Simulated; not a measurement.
Most stable of the computed structures of the (111)A surface of zinc-blende AlAs (Al plane on top) against the chemical potentials. Δμ(H) counts from half an H2 molecule at 0 K; Δμ(Al) runs from -0.97 eV (As-rich) to 0 (Al-rich), a span set by the bulk's formation energy. Candidates: 2x2 with 3 H on 4 top atoms; 2x2 with 2 H on 4 top atoms [spin, 1.0 μB a cell]; As trimer, 2x2; 2x2 with 1 H on 4 top atoms (1 Al–Al bonds formed); 2x2 Al vacancy; 2x2 cell from a buckled start [spin, 2.8 μB a cell]; H on every top atom [spin start, no net moment]; relaxed from the ideal Al-terminated 1x1 (like top atoms buckled by 0.8 Å) [spin, 1.0 μB a cell]; 2x2 As adatom at T4 (1 As–As bonds broke); Al trimer, 2x2 (like top atoms buckled by 1.0 Å); 2x2 As adatom at T1 (2 Al–As bonds formed) [spin start, no net moment]; 2x2 Al adatom at T4; 2x2 Al adatom at H3; 2x2 Al adatom at T1 (2 Al–Al bonds formed); 2x2 As adatom at H3. Reservoirs: Al: fcc Al, As: rhombohedral As. These are constructed structures in small cells; real faces may alloy, dewet or reconstruct in larger ones, and not all known structures of the face are among them. Slabs of about 14 Å with all that they carry, Fermi-Dirac smearing of 0.025 eV. Bottom of the slabs: H caps. Relaxed from the named starts with such symmetry as they have, on meshes of like density; energies extrapolated to zero smearing; no spin-orbit coupling, no U. Spin-polarised runs, if any, are marked in brackets, and their order is one that fits the cell; the others ran without spin.

Computed with PBE (plane waves to 420 eV, PAW).

```tsv
Δμ(H) (eV)	Δμ(Al) = -0.97 eV	Δμ(Al) = -0.73 eV	Δμ(Al) = -0.49 eV	Δμ(Al) = -0.24 eV	Δμ(Al) = 0.00 eV
-2.0	___	As trimer, 2x2	2x2 Al vacancy	2x2 Al vacancy	2x2 Al vacancy
-1.5	As trimer, 2x2	As trimer, 2x2	2x2 Al vacancy	2x2 Al vacancy	2x2 Al vacancy
-1.0	As trimer, 2x2	As trimer, 2x2	2x2 Al vacancy	2x2 Al vacancy	___
-0.5	As trimer, 2x2	___	2x2 Al vacancy	2x2 Al vacancy	2x2 Al vacancy
0.0	As trimer, 2x2	2x2 with 3 H on 4 top atoms	2x2 with 3 H on 4 top atoms	2x2 with 3 H on 4 top atoms	2x2 with 3 H on 4 top atoms
```

**Question.** Complete the blanks.

**Answer.** 
- -2.0, Δμ(Al) = -0.97 eV: As trimer, 2x2
- -1.0, Δμ(Al) = 0.00 eV: 2x2 Al vacancy
- -0.5, Δμ(Al) = -0.73 eV: As trimer, 2x2
